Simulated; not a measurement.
Results of r²SCAN+rVV10 (PAW) for CsCl-type ScRu.

Input:

Input:
```yaml
crystal:
  lattice:
    - [3.2052091201, 0.0, 0.0]
    - [0.0, 3.2052091201, 0.0]
    - [0.0, 0.0, 3.2052091201]
  atoms:
    - { symbol: Sc, position: [0.5, 0.5, 0.5] }
    - { symbol: Ru, position: [0.0, 0.0, 0.0] }
basis:
  ecutwfc: 560
  ecutrho_ratio: 4
  xc_grid: 3
kpoints:
  mp_grid: { grid: [18, 18, 18] }
hamiltonian:
  xc: r2scan
  dispersion: rvv10
  pseudopotentials: { paw: { folder: ./paw }, kind: paw }
scf:
  occupations: { method: fermi_dirac, width: 0.05 }
output:
  forces: true
  stress: true
  eigenvalues: true
relax:
  f_tol: 0.004
  escape_saddle: false
  max_steps: 80
```

The run printed, among other lines:

```
WARN output.stress: scf.convergence.dr2_threshold = 1e-7 eV (the SCF's general default) is looser than the 2e-10 eV advised for a printed stress (1e-10 eV for …
Relaxation: its limit of steps is 80 (relax.max_steps)
Crystal: 2 atoms, lattice volume = 32.928 Å³
Basis set: ecut = 560 eV, 1021 PW (Γ), exchange–correlation on 75×75×75 points (27 copies of the dense FFT grid, shifted against one another)
Bands: 18, of which v1, the nominal top of the filled ones, is band 14 counted from 1 (13 counted from 0)
Symmetry: 48 space group operations
Space group: Pm-3m (ITA 221), of the structure as read, at distance tolerance 3.2e-5 Å
k-points: 220 of 5832
Initial density: superposition of atomic densities (chi_scale 0.1, normalization cell, long waves kept (reshape's long-wave potential 0.00 eV rms))
Functional: x = r2scan, c = r2scan + rvv10(b = 11.95, C = 0.0093); τ floored in thin density (d = 2e-4 eV/Å³)
SCF iter   1: F=—  HF=-8033.607354 eV  |F-HF|=—  |Δ(HF+E_count)|=         —  Δρ=2.40e-1  dr2=3.26e1  dr2_τ=1.30e0
SCF iter   2: F=—  HF=-8030.914443 eV  |F-HF|=—  |Δ(HF+E_count)|=    2.69e0  Δρ=1.22e-1  dr2=7.48e0  dr2_τ=2.32e0
  ...
SCF 1 converged in 10 iterations: F = -8030.210813 eV  dr2 = 3.37e-8
relax step   1: F+E_penalty+E_count = -8030.21081284 eV  Δ(F+E_penalty+E_count) = +0.000e0 eV  max|allowed force component| = 1.505e-29 eV/Å  Δτ_max = 0.0000 Å  (10 SCF iters, accepted)
Crystal: 2 atoms, lattice volume = 32.928 Å³
Initial density: handed on by an earlier stage of this run
SCF iter   2: F=—  HF=-8030.210813 eV  |F-HF|=—  |Δ(HF+E_count)|=   1.92e-8  Δρ=1.89e-5  dr2=1.99e-7  dr2_τ=1.37e-8
SCF iter   3: F=-8030.210813 eV  HF=-8030.210813 eV  |F-HF|=3.78e-10  |Δ(HF+E_count)|=   2.44e-8  Δρ=1.74e-6  dr2=9.18e-10  dr2_τ=1.13e-10
SCF 2 converged in 3 iterations: F = -8030.210813 eV  dr2 = 9.18e-10
SCF converged after 3 iterations
Free energy (F): -8030.210813 eV
Internal energy: -8030.198258 eV  (E = F + TS)
E sigma→0 (E₀):  -8030.204536 eV
Fermi energy:    15.892692 eV
--- Forces (eV/Å), atoms counted from 1 ---
  atom   1  Sc     0.00000000    -0.00000000     0.00000000
  atom   2  Ru    -0.00000000     0.00000000     0.00000000
--- Stress (GPa, compression-positive) ---
       -2.946748      -0.000000       0.000000
       -0.000000      -2.946748       0.000000
        0.000000       0.000000      -2.946748
  P = ⅓ Tr σ = -2.9467 GPa (-29.467 kbar)
```

The cell is one volume of an energy–volume scan, off the minimum.

The PAW data were made under PBE.
